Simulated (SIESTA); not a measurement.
**Several settings converged on a (001) slab of Lu2SeO2 (cut from a parent of space group no. 164; 5 atoms in the cell)**

```xyz
5
Lattice="3.7272 0.0000 0.0000 -1.8636 3.2279 0.0000 0.0000 0.0000 18.9987" Properties=species:S:1:pos:R:3 pbc="T T T"
Lu     0.0000     2.1519    11.4541
Lu     1.8636     1.0760     7.5447
Se     0.0000     0.0000     9.4994
O      0.0000     2.1519     7.0000
O      1.8636     1.0760    11.9987
```

Base method: GGA PBEsol, numerical atomic orbitals TZP, PseudoDojo PBEsol standard norm-conserving potentials (rewritten from UPF to PSML) (SIESTA 5.4.2).

Base settings: XC.functional = GGA; XC.authors = PBEsol; potentials = PseudoDojo PBEsol standard; PAO.BasisSize = TZP; PAO.EnergyShift = 0.01 Ry; MeshCutoff = 350 Ry; kgrid.MonkhorstPack = 3 3 1; OccupationFunction = FD; ElectronicTemperature = 232.09 K; MaxSCFIterations = 150.

**The vacuum**

The mesh stays at the base's, so the ladder's end is converged at best in this setting alone.

Only quantities that move along the ladder and can be compared are tabulated; forces are left out, as grid noise moves with the cell; the gap is left out on so coarse a mesh.

```csv
vacuum between outermost atoms (Å),free energy less the last step's (meV/atom)
3.0,-134.04
5.0,-7.18
7.0,0.36
10.0,0.37
14.0,0.02
30.0,0.00
```

Smallest vacuum between outermost atoms (Å) that holds the free energy within 0.5 meV/atom of the last step, with all finer ones: 7.0; the step before is off by 7.2 meV/atom.

**The k-point mesh**

Only quantities that move along the ladder and can be compared are tabulated.

```csv
kgrid.MonkhorstPack,free energy less the last step's (meV/atom),largest difference of a force vector from the last step's (eV/Å),gap on the mesh (eV)
2 2 1,179.63,0.235,2.454
3 3 1,17.38,0.041,2.508
5 5 1,1.27,0.006,2.544
8 8 1,0.05,0.000,2.549
10 10 1,0.01,0.000,2.550
14 14 1,0.00,0.000,2.550
19 19 1,0.00,0.000,2.550
```

Coarsest kgrid.MonkhorstPack that holds the forces within 0.005 eV/Å of the last step, with all finer ones: 8 8 1; the step before is off by 0.006 eV/Å.

Coarsest kgrid.MonkhorstPack that holds the free energy within 0.5 meV/atom of the last step, with all finer ones: 8 8 1; the step before is off by 1.3 meV/atom.

**The cutoff of the real-space grid**

The mesh stays at the base's, so the ladder's end is converged at best in this setting alone.

Only quantities that move along the ladder and can be compared are tabulated; the gap is left out on so coarse a mesh.

| MeshCutoff | free energy less the last step's (meV/atom) |
|---|---|
| 175 Ry (196 Ry used) | -25.86 |
| 210 Ry (239 Ry used) | -22.67 |
| 245 Ry (248 Ry used) | -16.62 |
| 350 Ry (357 Ry used) | -4.00 |
| 420 Ry (424 Ry used) | -3.21 |
| 525 Ry (558 Ry used) | 0.00 |

Coarsest MeshCutoff that holds the free energy within 5 meV/atom: not settled: the last two steps still differ by 3.2 meV/atom, over half the tolerance, so the ladder does not show it.

On the base run: the starting cell comes from a database of computed structures (which also holds hypothetical and non-ambient phases and stackings), without a prior relaxation at this level. The slab is cut from that crystal, and its faces are unrelaxed. Its lattice was rescaled by up to half a per cent. Spin-orbit coupling is off. Spin polarisation is off, though cut faces can carry moments; a gap of a slab can lie between surface states. Values carry the incompleteness of an atom-centred basis.
